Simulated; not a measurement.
**Response to strain in NaI**

Take NaI in the rock salt structure (space group Fm-3m, No. 225; a = 6.402 Å) as the base. Axes: x, y, z lie along the cube axes.

Strains are applied to the cell and any free atomic positions relax; under biaxial strain the out-of-plane vector relaxes too.

Computed with PBEsol (PAW; 420 eV plane waves; no spin-orbit coupling).

| biaxial strain, plane normal [111], relaxed out of plane (%) | out-of-plane strain (%) |
|---|---|
| -2.5 | 2.42 |
| -2.08 | 2.02 |
| -1.67 | 1.63 |
| -1.25 | ? |
| -0.83 | 0.83 |
| -0.42 | 0.43 |
| 0 | 0.00 |

### Question
Fit ε⊥ = −νε + γε² (strains in %) to the rows shown and predict the withheld row.

### Answer
Least squares on the printed values gives ν = 1.01 (the biaxial Poisson response) and γ = -0.017 (largest residual 0.01 %); this predicts 1.23 %, and the run gives 1.23 %, in agreement.

Stability against distortions was not tested.
